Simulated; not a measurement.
Faces of germanium at Δμ(H) = −0.8 eV, no Cl: the lowest computed structure of each face and its surface energy. Each slab's bottom is built like the top and closed by H; its share is half the symmetric H-closed slab's excess energy. Atoms count from the bulk crystal, ½ H2 and ½ Cl2 at 0 K; no zero-point or thermal terms; pairings are counted in the cells that were run, not the largest reconstructions: 2x2 for (100) and (111), 1x1 for (110) and (210), 2x1 for the others. The bare (110) slab kept a glide plane that holds its two top atoms at equal height, so it could not buckle, which may leave its energy too high; the bare (111) slab kept its threefold symmetry. Small differences also carry the error of unlike k-meshes.

Computed with PBE (plane waves to 420 eV, PAW).

```
face   area of the 1x1 cell (Å²)  structures tried                          lowest structure  γ (J/m²)
-----  -------------------------  ----------------  ----------------------------------------  --------
(100)                       16.6                10  2 pairs of surface atoms bonded, no caps      0.86
(110)                       23.5                 4                                   no caps       [?]
(111)                       14.4                 4                                   no caps      1.07
(112)                       40.6                11   1 pair of surface atoms bonded, no caps      0.89
(113)                       27.5                14   1 pair of surface atoms bonded, no caps      0.84
(115)                       43.1                20  2 pairs of surface atoms bonded, no caps      0.86
(117)                       59.2                13  3 pairs of surface atoms bonded, no caps      0.89
(210)                       37.1                 9                                   no caps      0.94
(221)                       49.8                 7                                   no caps       [?]
```

### Question
What belongs in the gaps?

### Answer

- (110), γ (J/m²): 1.27
- (221), γ (J/m²): 1.03
